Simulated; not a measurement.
## InSb: uniaxial strain ε_zz = −4.21 %

Take InSb in the rock salt structure (space group Fm-3m, No. 225; a = 6.088 Å) as the base. Axes: x, y, z lie along the cube axes.

The change: the cell is compressed by 4.21 % along z with no lateral relaxation; the atoms relax in the strained cell.

All numbers come from r2SCAN, PAW, 500 eV (no spin-orbit coupling). k-mesh 13×13×13 (Γ-centred); smearing 0.05 eV (Fermi–Dirac).

- Space group: I4/mmm (No. 139) (base Fm-3m (No. 225))
- Shortest interatomic distance: 2.916 Å (base 3.044 Å)
- Energy relative to the base (free energy F): +22 meV/atom
- Pressure: 2.9 GPa (base 0.0 GPa)
- Band gap: zero (base zero)
- Stress (xx, yy, zz, yz, xz, xy; compression positive): (1.1, 1.1, 6.5, 0.0, 0.0, 0.0) GPa (rough)

Final structure:

```xyz
2
Lattice="0.0000 3.0440 2.9158 3.0440 0.0000 2.9158 3.0440 3.0440 0.0000" Properties=species:S:1:pos:R:3 pbc="T T T"
Sb     0.0000     0.0000     0.0000
In     3.0440     3.0440     2.9158
```

Values marked rough: for a metal this mesh leaves anisotropic stresses uncertain by several tenths of a GPa. No symmetry-breaking start was tried, so stability is untested. At ambient conditions real InSb is a zinc blende semiconductor; the rock salt base at zero pressure is a hypothetical phase.
